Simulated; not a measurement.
Start of a relaxation of zinc blende InAs, (110) cell, strained to AlAs (held in plane at the lattice of AlAs):

```
CELL_PARAMETERS angstrom
      4.05122     0.00000     0.00000
      0.00000     5.72716     0.00000
      0.00000     0.00000     4.60411
ATOMIC_POSITIONS crystal
  In 0.00000 0.00000 0.00000
  As 0.50000 0.25000 0.00000
  In 0.50000 0.50000 0.50000
  As 0.00000 0.75000 0.50000
```

The numbers are results of PBE (plane waves to 420 eV, PAW), not measurements. Scalar-relativistic, without spin–orbit coupling. Its k-point mesh 8×6×7, Fermi–Dirac width 0.01 eV.

Held fixed: cell quantities a, b, angles; free forces relaxed under 0.01 eV/Å.

**Question.** What does it relax into, and how much energy is released?

**Answer.** The energy falls by 0.214 eV, and the end has space group Imm2, which the start had and the run cannot lower.

```
CELL_PARAMETERS angstrom
      4.05122     0.00000     0.00000
      0.00000     5.72716     0.00000
      0.00000     0.00000     4.66558
ATOMIC_POSITIONS crystal
  In 0.00000 0.98491 0.00000
  As 0.50000 0.26509 0.00000
  In 0.50000 0.48491 0.50000
  As 0.00000 0.76509 0.50000
```
